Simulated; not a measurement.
**AuBr (I4₁/amd, No. 141; start mp-570140; another space group than a measured phase of this formula): properties by level of theory**

```
level (code)         lattice parameter a (Å)  c axis length (Å)
-------------------  -----------------------  -----------------
LDA                           6.832              8.836
PBE                           7.457              9.352
PBEsol                        7.061              8.964
PBE-D3(BJ)                    7.033              9.069
PBE-D4                        7.031              9.058
```

Caveats: the relaxation could not lower the start's symmetry, so the cell can be a saddle point above a distorted one (LDA, PBE, PBEsol, PBE-D3(BJ), PBE-D4). The program's density-functional and Hartree–Fock values are scalar-relativistic unless marked +SOC, with PAW data made under PBE.

The computed numbers hold no vibrational or temperature effects.

A start named mp-… is a Materials Project structure, which can be a computed phase never made.

The program is a code for electronic structure.
